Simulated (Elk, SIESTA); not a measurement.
An Elk input for a self-consistent single point of LuIr2 (Fd-3m, 6 atoms in the cell) (DFT, PBEsol, all-electron FP-LAPW, Elk's shipped species files, APW+lo basis with extra local orbitals):

```
tasks
  0

xctype
  22

rgkmax
  7.5

gmaxvr
  14.0

nxlo
  2

lorbcnd
  .true.

rmtscf
  0.83

lmaxi
  3

swidth
  0.00499791

maxscl
  100

avec
    0.0000000000    6.9710787313    6.9710787313
    6.9710787313    0.0000000000    6.9710787313
    6.9710787313    6.9710787313    0.0000000000

sppath
  './'

atoms
  2
  'Lu.in'
  2
  0.7500000000  0.7500000000  0.7500000000    0.0 0.0 0.0
  0.5000000000  0.5000000000  0.5000000000    0.0 0.0 0.0
  'Ir.in'
  4
  0.1250000000  0.6250000000  0.1250000000    0.0 0.0 0.0
  0.1250000000  0.1250000000  0.1250000000    0.0 0.0 0.0
  0.6250000000  0.1250000000  0.1250000000    0.0 0.0 0.0
  0.1250000000  0.1250000000  0.6250000000    0.0 0.0 0.0

ngridk
  6 6 6
```

**Question.** Give the SIESTA input for the same structure, mesh, smearing and functional.

**Answer.** One input that does it (others would too):

```
# files in the folder: Lu.psml Ir.psml (PseudoDojo PBEsol standard)
SystemName  LuIr2
SystemLabel LuIr2

NumberOfAtoms                6
NumberOfSpecies              2
%block ChemicalSpeciesLabel
  1 71 Lu
  2 77 Ir
%endblock ChemicalSpeciesLabel
LatticeConstant              1.0 Ang
%block LatticeVectors
     0.000000000    3.688936000    3.688936000
     3.688936000    0.000000000    3.688936000
     3.688936000    3.688936000    0.000000000
%endblock LatticeVectors
AtomicCoordinatesFormat      Bohr
%block AtomicCoordinatesAndAtomicSpecies
    10.456618097   10.456618097   10.456618097  1
     6.971078731    6.971078731    6.971078731  1
     5.228309048    1.742769683    5.228309048  2
     1.742769683    1.742769683    1.742769683  2
     1.742769683    5.228309048    5.228309048  2
     5.228309048    5.228309048    1.742769683  2
%endblock AtomicCoordinatesAndAtomicSpecies

XC.functional                GGA
XC.authors                   PBEsol
PAO.BasisSize                TZP
PAO.EnergyShift              0.01 Ry
MeshCutoff                   350 Ry
%block kgrid.MonkhorstPack
    6   0   0  0.0
    0   6   0  0.0
    0   0   6  0.0
%endblock kgrid.MonkhorstPack
OccupationFunction           FD
ElectronicTemperature        0.136 eV

MaxSCFIterations             150
SCF.Mixer.Method             Pulay
SCF.Mixer.Weight             0.1
SCF.Mixer.History            6
SCF.DM.Tolerance             1.0E-05
Diag.ParallelOverK           true
WriteForces                  true
```

Basis, cutoffs, solver keys and any potentials are the target program's own. This input uses DFT, GGA PBEsol, numerical atomic orbitals TZP, PseudoDojo PBEsol standard norm-conserving potentials (rewritten from UPF to PSML).

The starting cell comes from a database of computed structures (which also holds hypothetical and non-ambient phases and stackings), without a prior relaxation at this level. Its lattice was rescaled by a random factor within 2.5 % of one.
